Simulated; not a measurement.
Structure of amorphous In9Ga9Zn9O35H (periodic cell):

```
CELL_PARAMETERS angstrom
      9.23238     0.00000     0.00000
      0.00000     9.23238     0.00000
      0.00000     0.00000     9.23238
ATOMIC_POSITIONS crystal
  In 0.22861 0.69235 0.60654
  In 0.47221 0.33433 0.78328
  In 0.21240 0.13963 0.99796
  In 0.29285 0.82804 0.99255
  In 0.08923 0.42535 0.85592
  In 0.44473 0.51178 0.07747
  In 0.84883 0.19452 0.64762
  In 0.58189 0.00871 0.84212
  In 0.14717 0.33064 0.50168
  Ga 0.63029 0.73063 0.50716
  Ga 0.49531 0.18328 0.17921
  Ga 0.78425 0.10147 0.31080
  Ga 0.79620 0.47394 0.29263
  Ga 0.81454 0.56244 0.97008
  Ga 0.20106 0.02447 0.67108
  Ga 0.50441 0.68823 0.78646
  Ga 0.09783 0.63590 0.23399
  Ga 0.92639 0.86974 0.06916
  Zn 0.02780 0.33323 0.17639
  Zn 0.80515 0.17931 0.99814
  Zn 0.64343 0.79993 0.15282
  Zn 0.47783 0.13005 0.51902
  Zn 0.86559 0.52394 0.60999
  Zn 0.87406 0.84966 0.73845
  Zn 0.97971 0.85109 0.44216
  Zn 0.48657 0.44735 0.44243
  Zn 0.35028 0.87627 0.33793
  O  0.55128 0.80087 0.33777
  O  0.83400 0.75779 0.92746
  O  0.30246 0.67618 0.82247
  O  0.01185 0.24104 0.98614
  O  0.30008 0.35549 0.93843
  O  0.32083 0.99759 0.51319
  O  0.83242 0.73070 0.55938
  O  0.85585 0.44432 0.81099
  O  0.59842 0.83662 0.68772
  O  0.94009 0.76640 0.24004
  O  0.09903 0.93755 0.00590
  O  0.77751 0.99241 0.13587
  O  0.81609 0.04287 0.82149
  O  0.88388 0.04023 0.46752
  O  0.07911 0.86504 0.66407
  O  0.13502 0.20691 0.31153
  O  0.45691 0.62135 0.57559
  O  0.09712 0.19878 0.68553
  O  0.60297 0.18165 0.68067
  O  0.57190 0.52009 0.87800
  O  0.58924 0.12146 0.34400
  O  0.69755 0.57119 0.14065
  O  0.58163 0.19969 0.99296
  O  0.09318 0.50949 0.63856
  O  0.36865 0.32328 0.56926
  O  0.01424 0.53393 0.05372
  O  0.43980 0.36881 0.24838
  O  0.00586 0.47999 0.34405
  O  0.33335 0.02906 0.83222
  O  0.34290 0.04440 0.16845
  O  0.52381 0.81983 0.97543
  O  0.28736 0.66070 0.14939
  O  0.69427 0.50253 0.46064
  O  0.17741 0.75279 0.39414
  O  0.81464 0.28321 0.21722
  H  0.21757 0.14244 0.28902
```

Computed with PBE, scalar-relativistic without spin-orbit coupling (plane waves to 420 eV, PAW). Neutral PBE cell, which sets geometry, pressure and energy: sampling: a 2×2×2 Γ-centred mesh; Fermi-Dirac width 0.02 eV; collinear spin, started from a total moment of 1 μB. The usual formal charges leave 3 electrons over, so the level spacing at the Fermi energy parts defect or band states and needn't be the band gap.

A CHGNet melt-quench gave the starting glass, which DFT then relaxed. O atoms were pushed apart under 1.9 Å during the dynamics, to hinder bonds among them. The hot cell started wider than the set density and was brought back towards it in steps. It is the lowest in DFT energy of 2 quenches. It is a model cell: composition and starting density were chosen by hand, and all elements were melted together. No dispersion term was used. Its density started from a set value of 5.93 and ended at 5.93 g/cm³. The simulated quench (nominally 350 K/ps over its main leg) is rapid and tends to freeze in more defects than a deposited or slowly cooled glass has. Values belong to this one cell and scatter from quench to quench. The volume was held where the preparation left it. Cycles of charging lowered its energy after that relaxation.

Task: Give the pressure, the energy against reference phases and the spacing of the highest filled and lowest empty levels.

Result: 
The pressure on a 2×2×2 Γ-centred mesh is 4.61 GPa and the largest force and stress component on that mesh (the relaxation ran on the zone centre alone) is 0.35 eV/Å and 5.7 GPa. The energy relative to spinel ZnGa2O4 + bixbyite In2O3 + wurtzite ZnO + H2 gas + tetragonal indium (lowest mix at this level among the phases computed, not always the ambient ones) comes out as 0.170 eV/atom and the level spacing at the Fermi energy on a 2×2×2 Γ-centred mesh (PBE) is within the smearing (under twice its width). The net moment comes out as 0.00 μB.

Task: At PBE and the zone centre, how localised are the states just below and above the Fermi level (participation number: the atoms over which a state spreads)?

Result: The highest filled state is spread over 13.0 atoms' worth, largest on In7, with weights by element (charge in smoothed Voronoi cells) O 0.50, In 0.35, Zn 0.10. The lowest empty state is spread over 11.7 atoms' worth, largest on In7, with weights by element (charge in smoothed Voronoi cells) O 0.50, In 0.36, Zn 0.09.

The spare electrons fill defect levels or the bottom of the conduction band, and the levels at the Fermi energy are partly filled.

Bonds are counted up to In-In 3.12 Å, In-Ga 2.90 Å, In-Zn 2.90 Å, In-O 2.84 Å, In-H 2.08 Å, Ga-Ga 2.68 Å, Ga-Zn 2.68 Å, Ga-O 2.56 Å, Ga-H 1.84 Å, Zn-Zn 2.68 Å, Zn-O 2.40 Å, Zn-H 1.84 Å, O-O 1.58 Å, O-H 1.16 Å, H-H 0.90 Å. Two cations that share two anions don't count as bonded, nor two that share one unless they lie closer than In-In 3.04 Å, In-Ga 2.82 Å, In-Zn 2.82 Å, Ga-Ga 2.61 Å, Ga-Zn 2.61 Å, Zn-Zn 2.61 Å.

Added carriers, by PBE, scalar-relativistic without spin-orbit coupling on the zone centre alone. Charged cells keep the cell fixed and stand in a uniform background, with no image correction, at a width of 0.01 eV; where the count is odd the moment is locked at 1 μB, unless the neutral cell bore moments. Each starts from the undistorted neutral geometry alone. A hole here means one of the 3 spare electrons taken out, not a hole in the valence band. The zone centre alone fills spread-out levels differently from a denser mesh, so the relaxation energies and moves below hold for that sampling and may change markedly on a mesh. PBE's self-interaction favours spread-out carriers, so it can miss traps that a hybrid finds.

Task: What happens at PBE when the cell takes an extra electron and the atoms relax?

Result: Relaxation lowers the charged cell by 0.41 eV. The largest moves are Zn23 0.19 Å, Zn26 0.16 Å, In2 0.16 Å, O60 0.15 Å. No bond crosses its cut-off with a change of over 0.15 Å (metal-metal contacts aside). Made neutral again at that geometry, the cell lies +0.29 eV from the neutral start.

Task: What happens at PBE when the cell takes a hole and the atoms relax?

Result: Relaxation lowers the charged cell by 0.50 eV. The largest moves are O60 0.80 Å, Ga10 0.32 Å, Zn26 0.29 Å, O45 0.21 Å. Bonds broken: Ga10-O60. Made neutral again at that geometry, the cell lies +0.51 eV from the neutral start.

Task: What happens at PBE when the cell takes two holes and the atoms relax?

Result: Relaxation lowers the charged cell by 0.69 eV. The largest moves are O60 0.79 Å, Ga10 0.32 Å, Zn26 0.29 Å, O45 0.23 Å. Bonds broken: Ga10-O60. Made neutral again at that geometry, the cell lies +0.57 eV from the neutral start.
